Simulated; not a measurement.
How far to go with the plane-wave cutoff: PbTe (I4mm, 2 atoms in the cell)

```xyz
2
Lattice="0.0000 3.2203 3.2203 3.2203 0.0000 3.2203 3.2203 3.2203 0.0000" Properties=species:S:1:pos:R:3 pbc="T T T"
Te     3.2203     3.2203     3.2703
Pb     0.0000     0.0000     0.0000
```

Level of theory: PBE (plane waves, PAW).

Base settings: basis.ecutwfc = 420 eV; kpoints.mp_grid.grid = 7 7 7; hamiltonian.xc = pbe; hamiltonian.pseudopotentials = {kind: paw} (the program's default PAW files); scf.occupations.method = fermi_dirac; scf.occupations.width = 0.05 eV.

The second cell is the first with its lattice scaled by 0.98.

The mesh stays at the base's, so the ladder's end is converged at best in this setting alone.

The first pressure column holds the program's estimate of the finite-basis (Pulay) stress, which hides part of the cutoff error; the other is without it.

Only quantities that move along the ladder and can be compared are tabulated.

The count of work is k-points × plane waves × bands × iterations; it is no time. 

The starting cell has typed, rounded lattice constants, without a prior relaxation at this level. Its lattice was rescaled by up to half a per cent. One atom was moved a little off its site on purpose.

| basis.ecutwfc | free energy less the last step's (meV/atom) | energy of the compressed cell less the first (meV/atom) | pressure (GPa) | pressure without the Pulay estimate (GPa) | largest difference of a force vector from the last step's (eV/Å) | count of work / last |
|---|---|---|---|---|---|---|
| 145 eV | 51144.50 | -228.45 | 1.90 | -839.05 | 0.268 | 0.070 |
| 170 eV | 20626.97 | 73.93 | -6.99 | -418.48 | 0.264 | 0.090 |
| 190 eV | 9666.92 | 42.23 | 5.80 | -227.51 | 0.041 | 0.11 |
| 210 eV | 4240.43 | 69.53 | 2.96 | -115.40 | 0.040 | 0.11 |
| 230 eV | 1770.79 | 85.14 | 2.80 | -54.91 | 0.021 | 0.13 |
| 250 eV | 731.83 | 37.44 | 2.69 | -24.93 | 0.025 | 0.14 |
| 295 eV | 70.62 | 49.75 | 2.55 | -1.21 | 0.002 | 0.15 |
| 335 eV | 6.18 | 52.25 | 2.64 | 2.24 | 0.000 | 0.19 |
| 380 eV | 1.53 | 52.26 | 2.63 | 2.61 | 0.000 | 0.23 |
| 420 eV | 0.91 | 52.25 | 2.63 | 2.61 | 0.000 | 0.26 |
| 460 eV | 0.38 | 52.24 | 2.63 | 2.62 | 0.000 | 0.30 |
| 505 eV | 0.19 | 52.24 | 2.63 | 2.63 | 0.000 | 0.36 |
| 565 eV | 0.13 | 52.23 | 2.63 | 2.63 | 0.000 | 0.42 |
| 630 eV | 0.07 | 52.23 | 2.63 | 2.63 | 0.000 | 0.49 |
| 735 eV | 0.05 | 52.23 | 2.63 | 2.63 | 0.000 | 0.61 |
| 840 eV | 0.03 | 52.22 | 2.63 | 2.63 | 0.000 | 0.75 |
| 1010 eV | 0.00 | 52.22 | 2.63 | 2.63 | 0.000 | 1.0 |

Coarsest basis.ecutwfc that holds the pressure without the Pulay estimate within 0.2 GPa of the last step, with all finer ones: 380 eV, at 0.23 of the last step's count of work; the step before is off by 0.38 GPa.

Coarsest basis.ecutwfc that holds the pressure within 0.2 GPa of the last step, with all finer ones: 230 eV, at 0.13 of the last step's count of work; the step before is off by 0.33 GPa.

Coarsest basis.ecutwfc that holds the energy of the compressed cell less the first within 0.5 meV/atom of the last step, with all finer ones: 335 eV, at 0.19 of the last step's count of work; the step before is off by 2.5 meV/atom.

The energy difference between the two cells stays within 1 meV/atom of the last step's from 335 eV on, the total only from 420 eV on: much of the error is common to both cells and cancels.

At the lowest cutoff the pressure without the Pulay estimate lies 842 GPa under the last step's, the usual sign of Pulay stress in an incomplete plane-wave basis.

Keys are those of the program.
